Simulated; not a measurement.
The starting structures come from a database of crystals and need not be the phases stable at ambient conditions.

 Where the default PAW files enter, the runs use the earlier of the program's two default sets.

By LDA, the system below comes out a metal.

Without scattering a metal conducts by its projected Fermi surface.

Given:

```xyz
10
Lattice="3.3435 0.0000 0.0000 0.0000 6.6159 0.0000 0.0000 0.0000 6.6159" Properties=species:S:1:pos:R:3 pbc="T T T"
Si     0.0000     4.1944     0.8865
Si     0.0000     2.4214     5.7293
Si     0.0000     0.8865     2.4214
Si     0.0000     5.7293     4.1944
W      0.0000     3.3079     3.3079
W      0.0000     0.0000     0.0000
W      1.6718     1.0575     4.3654
W      1.6718     5.5584     2.2504
W      1.6718     4.3654     5.5584
W      1.6718     2.2504     1.0575
```

Space group of this cell: P4/mbm. The cell is taken as given; by LDA its mean pressure is -12.1 GPa.

The current flows along the normal of the first two printed cell vectors, the (100) plane of the conventional cell. No spin-orbit coupling; the value is a mean over 0.1 eV about the Fermi level.

Task: Predict the ballistic conductance per area from LDA run with an electronic-structure code.

Result: 0.64 × 10¹⁵ S/m² for both spins.
